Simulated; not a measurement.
Consider PbSe in the rock salt structure (space group Fm-3m, No. 225).

```yaml
crystal:
  lattice:
    - [0.00000, 3.08901, 3.08901]
    - [3.08901, 0.00000, 3.08901]
    - [3.08901, 3.08901, 0.00000]
  atoms:
    - { symbol: Pb, position: [0.00000, 0.00000, 0.00000] }
    - { symbol: Se, position: [0.50000, 0.50000, 0.50000] }
```

Cartesian axes are those of the cell as printed.

All numbers come from r2SCAN (PAW; 500 eV plane waves; no spin-orbit coupling).

Strains are applied to the cell and any free atomic positions relax; under biaxial strain the out-of-plane vector relaxes too.

One change was made to it. Results:

The electron mass changes from 0.19 mₑ along k, 0.14 mₑ across (at L) to 0.24 mₑ along k, 0.14 mₑ across (at L); the energy increases by 8.2 meV/atom; the smallest direct gap increases by 0.04 eV, from 0.67 eV to 0.71 eV; the shortest interatomic distance grows by 0.025 Å, from 3.089 Å to 3.114 Å.

**Question.** Which of these changes matches the shifts?
(A) biaxial strain +0.83 %, plane normal [111], relaxed out of plane
(B) biaxial strain +1.67 %, plane normal [111], relaxed out of plane
(C) biaxial strain +1.25 %, plane normal [111], relaxed out of plane
(D) biaxial strain +2.08 %, plane normal [111], relaxed out of plane
(E) biaxial strain +2.50 %, plane normal [111], relaxed out of plane

**Answer.** E, biaxial strain +2.50 %, plane normal [111], relaxed out of plane. For comparison, the electron mass in the other runs: biaxial strain +0.83 %, plane normal [111], relaxed out of plane gives 0.20 mₑ along k, 0.14 mₑ across (at L); biaxial strain +2.08 %, plane normal [111], relaxed out of plane gives 0.23 mₑ along k, 0.14 mₑ across (at L); biaxial strain +1.67 %, plane normal [111], relaxed out of plane gives 0.22 mₑ along k, 0.14 mₑ across (at L); biaxial strain +1.25 %, plane normal [111], relaxed out of plane gives 0.21 mₑ along k, 0.14 mₑ across (at L).

Spin-orbit coupling, missing from the scalar runs, can matter with Pb. Masses are band curvatures over ±0.01 Å⁻¹ around the edge. Along k means along the line from Γ to the band edge. L is the cubic cell's label: under these strains the conduction band edge is the L point along the plane normal, called T in the rhombohedral cell and no longer equivalent to the other three. Whether these cells are dynamically stable was not tested.
